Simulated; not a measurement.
Take TiN in the rock salt structure (space group Fm-3m, No. 225; a = 4.2476 Å; relaxed with 0.1 eV smearing) as the base.

(Cell as relaxed with PBE.)

Levels (PAW): PBE (420 eV, without spin-orbit coupling); PBEsol (420 eV, no spin-orbit coupling).

Each level relaxes its own structure.

| base | PBE | PBEsol |
|---|---|---|
| volume per atom | 9.58 Å³ | 9.29 Å³ |
| lattice parameter a | 4.248 Å | 4.205 Å |
| band gap | zero | zero |

Perturbation: every lattice vector is stretched by 0.46 %, atoms relaxed at fixed cell.

| quantity | PBE | PBEsol |
|---|---|---|
| pressure | -3.7 GPa | (withheld) |
| energy relative to the base (free energy F) | +1.5 meV/atom | (withheld) |

Task: Given the PBE results, estimate those of PBEsol.

Result: 
- pressure, PBEsol: -4.0 GPa
- energy relative to the base (free energy F), PBEsol: +1.6 meV/atom

PBE's pressure lies 0.3 GPa above PBEsol's. Neither level is exact; PBEsol is the comparison here, not a measurement.

The cells carry an imposed strain or load. Stability against distortions was not tested. The base started in Pnma and relaxed to Fm-3m at this level. The final runs are not spin-polarised. An odd electron count without spin: TiN.
